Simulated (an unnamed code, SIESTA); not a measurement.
An unnamed-code input for a self-consistent single point of LuIn₃ (Pm-3m, 4 atoms in the cell) (DFT, PBEsol, plane waves, default PAW files made with PBE):

Unnamed-code input:
```yaml
# LuIn3
crystal:
  lattice:
    - [4.573920, 0.000000, 0.000000]
    - [0.000000, 4.573920, 0.000000]
    - [0.000000, 0.000000, 4.573920]
  atoms:
    - { symbol: Lu, position: [0.000000, 0.000000, 0.000000] }
    - { symbol: In, position: [0.500000, 0.000000, 0.500000] }
    - { symbol: In, position: [0.000000, 0.500000, 0.500000] }
    - { symbol: In, position: [0.500000, 0.500000, 0.000000] }
basis:
  ecutwfc: 420.0 eV
kpoints:
  mp_grid: { grid: [6, 6, 6] }
hamiltonian:
  xc: pbesol
  pseudopotentials: { kind: paw }
scf:
  occupations: { method: fermi_dirac, width: 0.05 eV }
output:
  forces: true
  eigenvalues: true
  stress: true
```

**Question.** Write the same calculation as an input for SIESTA.

**Answer.** This is the input that was run; spellings and numerical settings could be chosen otherwise.

```
# files in the folder: Lu.psml In.psml (PseudoDojo PBEsol standard)
SystemName  LuIn3
SystemLabel luin3

NumberOfAtoms                4
NumberOfSpecies              2
%block ChemicalSpeciesLabel
  1 71 Lu
  2 49 In
%endblock ChemicalSpeciesLabel
LatticeConstant              4.573920 Ang
%block LatticeVectors
     1.000000000    0.000000000    0.000000000
     0.000000000    1.000000000    0.000000000
     0.000000000    0.000000000    1.000000000
%endblock LatticeVectors
AtomicCoordinatesFormat      Fractional
%block AtomicCoordinatesAndAtomicSpecies
     0.000000000    0.000000000    0.000000000  1
     0.500000000    0.000000000    0.500000000  2
     0.000000000    0.500000000    0.500000000  2
     0.500000000    0.500000000    0.000000000  2
%endblock AtomicCoordinatesAndAtomicSpecies

XC.functional                GGA
XC.authors                   PBEsol
PAO.BasisSize                DZP
PAO.EnergyShift              0.01 Ry
MeshCutoff                   400 Ry
%block kgrid.MonkhorstPack
    6   0   0  0.0
    0   6   0  0.0
    0   0   6  0.0
%endblock kgrid.MonkhorstPack
OccupationFunction           FD
ElectronicTemperature        580.23 K

MaxSCFIterations             150
SCF.Mixer.Method             Broyden
SCF.Mixer.Weight             0.2
SCF.Mixer.History            8
SCF.DM.Tolerance             1.0E-04
Diag.ParallelOverK           true
WriteForces                  true
```

Basis, cutoffs, solver keys and any potentials are the target program's own. This input uses DFT, GGA PBEsol, numerical atomic orbitals DZP, PseudoDojo PBEsol standard norm-conserving potentials (rewritten from UPF to PSML). Both were run: pressure -2.15 GPa in the unnamed code and -2.87 in SIESTA. The unnamed code's pressure is the one without its finite-basis correction.

On the unnamed code: the starting cell comes from a database of computed structures (which also holds hypothetical and non-ambient phases and stackings), without a prior relaxation at this level.

On SIESTA: the starting cell comes from a database of computed structures (which also holds hypothetical and non-ambient phases and stackings), without a prior relaxation at this level. Values carry the incompleteness of an atom-centred basis.
